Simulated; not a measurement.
Consider a periodic stack without vacuum, ceria (1 1 1) on silicon (1 1 1) (film strained to the substrate, faces as cut): substrate slab Si10, film Ce4O8, surface cells [[0, -1], [1, -1]] and [[0, -1], [1, -1]], film strained by +0.1 and +0.1 %, faces Si/Si and O/O as cut (like faces can put a slab off its formula; silicon is cut through its double layers here, so each outermost Si starts with one Si neighbour, not the three of the usual (1 1 1) face). Its start:

```
Ce2O4Si5
1.0
    3.86787     0.00000    -0.08052
    1.93394     3.34968    -0.12632
   -0.61265    -1.87301    29.76528
Si Ce O
10 4 8
Direct
  0.54367   0.15126   0.03617
  0.48610   0.20280   0.11411
  0.81641   0.55644   0.13947
  0.80742   0.62854   0.21909
  0.13889   0.98380   0.24559
  0.13689   0.05320   0.32532
  0.46952   0.40876   0.35183
  0.47934   0.48441   0.43170
  0.81091   0.83882   0.45679
  0.72174   0.84323   0.53353
  0.19636   0.38483   0.62437
  0.52331   0.80020   0.72949
  0.84820   0.21621   0.83509
  0.17170   0.63216   0.94023
  0.86566   0.01285   0.57935
  0.52814   0.73318   0.64389
  0.19214   0.44424   0.70067
  0.85489   0.15382   0.75542
  0.51732   0.86251   0.80911
  0.17905   0.57205   0.86383
  0.83993   0.28373   0.92067
  0.49915   0.99950   0.98392
```

The start was prepared with a machine-learned potential, and the result is one local minimum, with the in-plane cell held and forces under 0.04 eV/Å; the film can end far from its bulk form.

The numbers are results of PBE (plane waves to 420 eV, PAW), not measurements. The relaxation is not spin-polarised. No spin–orbit coupling; PBE gaps are too small against experiment; cerium has no Hubbard term. Its k-point mesh 7×7×1, Fermi–Dirac width 0.05 eV.

Problem. Predict the relaxed interface.

Solution. The interface area is 13.0 Å² and the period is 28.64 Å. The gaps between the outermost planes at the two interfaces is 1.67 and 1.67 Å and the Ce–Si contacts across the interfaces within 1.22 times the sum of covalent radii comes out as 6, mean 3.69 Å. The O–Si contacts across the interfaces within 1.22 times the sum of covalent radii is 2, mean 1.67 Å and a spin-polarised run at this fixed geometry keeps a moment and lies 0.11 eV per cell below the unpolarised one, so the geometry is that of a non-magnetic state that isn't the lowest.
